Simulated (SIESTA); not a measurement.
Worked example: relaxation of the atoms of rock-salt NaCl (2 atoms in the cell; the displaced start has the lower symmetry I4mm) in SIESTA.

Computed with SIESTA with GGA PBE, numerical atomic orbitals TZP, PseudoDojo PBE standard norm-conserving potentials (rewritten from UPF to PSML).

The change in words: one atom moved by 0.15 angstrom; MD.TypeOfRun: default → FIRE; MD.Steps: default → 40; MD.MaxForceTol: default → 0.005 eV/Ang. Reference geometry:
```yaml
crystal:
  lattice:
    - [0.00000, 2.82846, 2.82846]
    - [2.82846, 0.00000, 2.82846]
    - [2.82846, 2.82846, 0.00000]
  atoms:
    - { symbol: Na, position: [0.00000, 0.00000, 0.00000] }
    - { symbol: Cl, position: [0.50000, 0.50000, 0.50000] }
```

Reference input (self-consistent single point, DFT, GGA PBE, numerical atomic orbitals TZP, PseudoDojo PBE standard norm-conserving potentials (rewritten from UPF to PSML)): XC.functional = GGA; XC.authors = PBE; potentials = PseudoDojo PBE standard; PAO.BasisSize = TZP; PAO.EnergyShift = 0.01 Ry; MeshCutoff = 350 Ry; kgrid.MonkhorstPack = 8 8 8; OccupationFunction = FD; ElectronicTemperature = 116.05 K; MaxSCFIterations = 150; SCF.Mixer.Method = Pulay; SCF.Mixer.Weight = 0.1. This run's input differs from it in these lines:

```diff
@@ -18,3 +18,3 @@
 %block AtomicCoordinatesAndAtomicSpecies
-     0.000000000    0.000000000    0.000000000  1
+     0.000000000    0.000000000    0.283456822  1
      5.345014754    5.345014754    5.345014754  2
@@ -41,2 +41,5 @@
 Diag.ParallelOverK           true
+MD.TypeOfRun                 FIRE
+MD.Steps                     40
+MD.MaxForceTol               0.005 eV/Ang
 WriteForces                  true
```

Output, abridged:

```
        iscf     Eharris(eV)        E_KS(eV)     FreeEng(eV)     dDmax    Ef(eV) dHmax(eV)
   scf:    1    -1695.685666    -1692.850952    -1692.850952  1.095884 -4.488728  2.963631
   scf:    2    -1692.881516    -1692.866473    -1692.866473  0.029411 -4.701497  2.580231
   scf:    3    -1692.929361    -1692.904133    -1692.904133  0.125002 -5.878477  0.500249
   scf:    4    -1692.907837    -1692.906376    -1692.906376  0.058153 -6.295848  0.135517
   scf:    5    -1692.906166    -1692.906273    -1692.906273  0.004591 -6.337320  0.200555
   [... 2 lines left out ...]
   scf:    8    -1692.906477    -1692.906476    -1692.906476  0.000766 -6.215405  0.005170
   scf:    9    -1692.906476    -1692.906476    -1692.906476  0.000230 -6.212624  0.000735
   scf:   10    -1692.906476    -1692.906476    -1692.906476  0.000041 -6.212168  0.000001
   scf:   11    -1692.906476    -1692.906476    -1692.906476  0.000000 -6.212168  0.000001
SCF Convergence by DM+H criterion
max |DM_out - DM_in|         :     0.0000000282
max |H_out - H_in|      (eV) :     0.0000007987
SCF cycle converged after 11 iterations

Using DM_out to compute the final energy and forces

siesta: E_KS(eV) =            -1692.9065

siesta: E_KS - E_eggbox =     -1692.9065

siesta: Atomic forces (eV/Ang):
     1   -0.000021   -0.000021   -0.308414
     2    0.000008    0.000008    0.249449
   Tot   -0.000013   -0.000013   -0.058965
   Max    0.308414
   Res    0.161938    sqrt( Sum f_i^2 / 3N )
   Max    0.308414    constrained

Stress tensor Voigt[x,y,z,yz,xz,xy] (kbar):        0.35        0.35       -9.48       -0.16       -0.16       -0.16
(Free)E + p*V (eV/cell)    -1692.8237
Target enthalpy (eV/cell)    -1692.9065
FIRE: No of elements:      6

   [... lines left out ...]
outcell: Cell volume (Ang**3)        :     45.2564
        iscf     Eharris(eV)        E_KS(eV)     FreeEng(eV)     dDmax    Ef(eV) dHmax(eV)
siesta: FreeEng =     -1692.921839
siesta: Cell volume =         45.256412 Ang**3
siesta:           0.83412272          0.86768878  kBar
   [... lines left out ...]
               3Pdx2-y2
   2  6.954   1.471  -0.091   0.380   1.464   1.464   1.464  -0.241  -0.241
             -0.241   0.507   0.507   0.507   0.001   0.001   0.002   0.001

              0.002

mulliken: Qtot =       16.000

Mulliken Atomic Populations:
Atom #   charge [q] valence [e]  Species
     1    -0.045645    9.045645  Na
     2     0.045645    6.954355  Cl
 Total    -0.000000
```

The run converged: the atoms return to the rock-salt arrangement, shifted slightly as a whole. The forces don't sum to zero (line "Tot") because the real-space grid breaks translational symmetry (the egg-box effect). The Mulliken charges, slightly negative on Na and positive on Cl, are an artefact of dividing electrons among overlapping, diffuse orbitals; NaCl is still an ionic crystal of Na⁺ and Cl⁻.

Summary of the result:
```
Item                                                      Value
------------------------------------------------  -------------
Free energy E − TS                                -1692.9218 eV
Top of the valence band (on the code's own zero)       -7.33 eV
Gap on the k-point mesh                                 5.10 eV
Pressure                                               0.08 GPa
Largest force (vector length)                        0.004 eV/Å
Relaxation steps                                             18
```

The starting cell has typed, rounded lattice constants, without a prior relaxation at this level. Its lattice was rescaled by up to half a per cent. For this run, on top of that: one atom moved by 0.15 angstrom. Values carry the incompleteness of an atom-centred basis.

Cost on one core of a shared machine: roughly 2 min.
